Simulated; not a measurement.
BP, response to strain

The parent structure is BP in the zinc blende structure (space group F-43m, No. 216).

```
BP
1.0
    0.00000     2.27414     2.27414
    2.27414     0.00000     2.27414
    2.27414     2.27414     0.00000
P B
1 1
Direct
  0.75000   0.75000   0.75000
  0.00000   0.00000   0.00000
```

Cartesian axes are those of the cell as printed.

Strains are applied to the cell and any free atomic positions relax.

The values are results of plane-wave PAW DFT at the PBE level (unnamed code 420 eV), no SOC, earlier PAW set, not measurements.

```csv
case,volume per atom,electron mass
base,11.76 Å³,"1.3 mₑ along k, 0.23 mₑ across (off the special points)"
isotropic strain −4.73 %,10.17 Å³,"2.4 mₑ along k, 0.23 mₑ across (off the special points)"
isotropic strain +2.52 %,12.67 Å³,"1.2 mₑ along k, 0.23 mₑ across (off the special points)"
uniaxial strain ε_xx = −2.66 %,11.45 Å³,"1.2 mₑ along k, 0.23 mₑ across (off the special points)"
uniaxial strain ε_xx = −0.44 %,11.71 Å³,"1.3 mₑ along k, 0.23 mₑ across (off the special points)"
tensor shear ε_xy = −1.46 %,11.76 Å³,–
```

The levels and masses belong to the bands next to the band gap. Effective masses come from finite differences of ±0.01 Å⁻¹. Along k means along the line from Γ to the band edge. Stability against distortions was not tested. Labels are those of the standard path for the cell's own space group.
